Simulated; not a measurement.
A periodic model of partly ordered Al32O48 on bcc W (110): The frame is taken from a snapshot of dynamics held at 300 K (mean kinetic temperature of the stretch 323 K), run with the CHGNet potential and a short-range wall. O atoms were pushed apart under 1.9 Å during the dynamics, to hinder bonds among them. The film was packed at a set density and make-up, and crystal atoms are held in the hot stages. The stretch lasted under a few ps.

```
Al2W3O3
1.0
    9.55287     0.00000     0.00000
    0.00000     9.00653     0.00000
    0.00000     0.00000    19.72457
W Al O
48 32 48
Cartesian
  1.61036   8.99955   0.47106
  0.08180   2.18960   0.50292
  1.54157   4.53228   0.49037
  9.55169   6.74586   0.45793
  4.68015   8.98782   0.43599
  3.13462   2.44676   0.41333
  4.84982   4.48405   0.41335
  3.12581   6.76413   0.38814
  8.00165   8.92701   0.46499
  6.35390   2.14264   0.26354
  7.87523   4.38594   0.22867
  6.33486   6.78284   0.38066
  0.00000   0.00000   2.55159
  1.59210   2.25160   2.55159
  0.00000   4.50330   2.55159
  1.59210   6.75490   2.55159
  3.18430   0.00000   2.55159
  4.77640   2.25160   2.55159
  3.18430   4.50330   2.55159
  4.77640   6.75490   2.55159
  6.36860   0.00000   2.55159
  7.96070   2.25160   2.55159
  6.36860   4.50330   2.55159
  7.96070   6.75490   2.55159
  1.59210   0.00000   4.80331
  0.00000   2.25160   4.80331
  1.59210   4.50330   4.80331
  0.00000   6.75490   4.80331
  4.77640   0.00000   4.80331
  3.18430   2.25160   4.80331
  4.77640   4.50330   4.80331
  3.18430   6.75490   4.80331
  7.96070   0.00000   4.80331
  6.36860   2.25160   4.80331
  7.96070   4.50330   4.80331
  6.36860   6.75490   4.80331
  0.00756   0.16604   6.86952
  1.64969   2.38216   7.00130
  9.47785   4.61493   6.93248
  1.67574   6.95430   7.08656
  3.24051   0.21297   6.99425
  4.80720   2.30365   6.94467
  3.23031   4.50958   6.89893
  4.80667   6.85269   6.88042
  6.40104   0.00514   6.90837
  7.95555   2.47326   7.05426
  6.45306   4.57007   6.91723
  8.02635   6.89145   7.13546
  4.82360   6.71639  12.00364
  2.28172   5.56391  12.93295
  1.63763   2.20066  17.14708
  8.01315   8.58299   9.68725
  0.26840   8.23332  16.61081
  9.48896   2.58048  14.70161
  4.65418   8.30017   9.32534
  6.16098   0.99555  11.44757
  7.84384   7.43622  12.30105
  1.58757   1.07886   9.21106
  7.07591   2.88576   9.59376
  1.30656   7.63463  10.88781
  9.42675   4.66867  16.98625
  3.13739   5.03361  17.56802
  2.88009   8.26446  17.09120
  1.60002   4.88446   9.12074
  4.80280   1.58372  16.82703
  9.40602   1.10176  11.61091
  9.48250   3.51328  11.55294
  6.21722   2.38736  14.35576
  7.93144   8.92686  14.92255
  3.05576   2.70265  14.19619
  2.67744   3.18981  11.24877
  4.75103   8.52461  14.50196
  8.20116   5.62970  10.52448
  7.90775   1.63051  17.06696
  1.55030   8.40926  14.11830
  3.10934   0.30254  12.02856
  4.72544   5.26720  14.74120
  6.43909   4.32272  12.57611
  4.89994   4.82962  10.09220
  9.23314   6.02734  14.69575
  3.18669   0.14981  13.87050
  6.31877   2.05534  17.50700
  9.40822   2.54117  17.09329
  6.53568   6.41694  11.86577
  4.77040   4.81787  11.94045
  1.55392   4.20713  17.35086
  1.41265   0.45968  17.43500
  6.23466   4.36156  14.27197
  7.78462   0.09376  11.79034
  1.69885   2.27378  15.20362
  4.76433   8.63609  12.03234
  2.82429   6.80684  11.85589
  0.00671   2.28700  12.95754
  3.31033   2.13513  12.42610
  5.53037   2.38198  10.19719
  7.80213   2.06760  15.20226
  4.50260   8.77584  16.37388
  3.26740   4.49873  14.09100
  3.34285   2.13160  17.58968
  4.79194   6.59781  10.03000
  9.29741   4.30910  15.22826
  4.36447   5.21759  16.42552
  1.52833   4.26609  11.98256
  9.32339   6.43590  16.45081
  6.29038   2.36725  12.61065
  8.38861   2.27027  10.67013
  1.87542   7.84742  15.79763
  8.01335   7.23407  14.08157
  6.79119   4.63539   9.82011
  8.06593   8.89958  16.72774
  2.95209   6.67687  17.97451
  2.92770   0.10749  10.12732
  6.27498   0.27721  14.46746
  0.10426   0.23945  14.79696
  1.32110   2.29998  10.49941
  1.16103   6.56518  13.85829
  0.19150   0.01366  10.09580
  1.20205   8.87124  12.28125
  8.19029   4.56999  12.16645
  3.25585   4.22182   9.80033
  9.26673   6.85819  11.47753
  4.76227   6.85290  13.88134
  4.58643   2.28518  15.15344
  8.01001   6.87759   9.27668
  6.32087   8.95989   9.85394
  9.48103   4.56153   9.95391
  1.59791   6.67854   9.37917
  7.94958   4.86281  17.99025
```

Method: PBE, scalar-relativistic without spin-orbit coupling (plane waves to 420 eV, PAW). Sampling: a 2×2×1 Γ-centred mesh; Fermi-Dirac width 0.1 eV; no spin polarisation.

Problem. What static pressure (without the ions' kinetic part) does the frame have on this sampling and cutoff?

Solution. 1.11 GPa

Problem. Which atoms bear the largest forces, and how large is the r.m.s. force component?

Solution. W6 (3.32 eV/Å along [0.39, -0.66, -0.64]), W11 (3.27 eV/Å along [0.24, 0.50, -0.83]), O128 (3.05 eV/Å along [0.08, -0.41, 0.91]), O111 (3.04 eV/Å along [-0.19, 0.86, 0.47]), Al57 (2.81 eV/Å along [0.17, -0.24, 0.96]), O91 (2.73 eV/Å along [0.75, 0.49, -0.45]), O87 (2.73 eV/Å along [0.03, -0.70, 0.71]), W46 (2.51 eV/Å along [0.26, -0.87, -0.41]). The r.m.s. component is 0.83 eV/Å.
